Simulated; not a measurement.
A stack in vacuum: 2 layers of CaF2-ML, started at antiparallel, no shift (facing F atop F, which symmetry holds and which is mostly a maximum against sliding; CaF2-ML a predicted or substrate-bound sheet, here free).

Methods: PBE+D3(BJ) (plane waves to 420 eV, PAW); HSE06 (plane waves to 420 eV, PAW). Geometries and values that name no level are of the first. Spin–orbit coupling is left out; PBE gaps are too small against experiment. Its k-point mesh 9×9×1, Fermi–Dirac width 0.01 eV. HSE06 ran on meshes of its own (9×9×1); its edges and gaps are taken over the mesh and over extra points off it, mostly where PBE has its edges. A dipole correction is on.

Predict its spacing, binding and gap.

The gap between facing atomic planes is 3.21 Å and the step of the vacuum level across the stack (top less bottom) comes out as 0.00 eV. The interaction energy of the frozen layers is -6.8 meV/Å² and the interaction energy without the D3 term at this geometry comes out as +1.7 meV/Å². The PBE gap over the mesh and listed points off it is 6.78 eV, indirect (lowest direct gap 6.91 eV) and the valence and conduction edges under the vacuum level of the lower face is 8.77 and 1.99 eV. The HSE06 gap at the same geometry is 8.77 eV.
